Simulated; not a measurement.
# A computed series for MnSi: response to strain

The parent structure is MnSi (space group P2_13, No. 198; ferromagnetic).

```
MnSi
1.0
    4.51822     0.00000     0.00000
    0.00000     4.51822     0.00000
    0.00000     0.00000     4.51822
Mn Si
4 4
Direct
  0.13642   0.13642   0.13642
  0.63642   0.36358   0.86358
  0.86358   0.63642   0.36358
  0.36358   0.86358   0.63642
  0.84517   0.84517   0.84517
  0.34517   0.65483   0.15483
  0.15483   0.34517   0.65483
  0.65483   0.15483   0.34517
```

Cartesian axes are those of the cell as printed.

Strains are applied to the cell and any free atomic positions relax; under biaxial strain the out-of-plane vector relaxes too.

Method: Kohn–Sham DFT with the PBE functional, run with PAW and 420 eV plane waves, scalar-relativistic without spin-orbit coupling, earlier PAW set.

Notes on the quantities. energy relative to the base: free energy F.

```tsv
variant	volume per atom	energy relative to the base	largest site moment
base	11.53 Å³	0 meV/atom	0.98 μB
biaxial strain +1.90 %, plane normal [001], relaxed out of plane	11.85 Å³	+11 meV/atom	1.00 μB
isotropic strain −0.35 %	11.41 Å³	+0.8 meV/atom	0.97 μB
uniaxial strain ε_xx = +1.10 %	11.66 Å³	+1.7 meV/atom	0.99 μB
uniaxial strain ε_zz = +0.24 %	11.56 Å³	+0.1 meV/atom	0.98 μB
tensor shear ε_xz = +3.60 %	11.51 Å³	+27 meV/atom	1.08 μB
```

Other magnetic orders, which the real material may have, were not ruled out. Without a gap, meshes like the base's 10×10×10 leave anisotropic stresses uncertain by several tenths of a GPa, and small strain energies with them. No phonon test of stability was made.
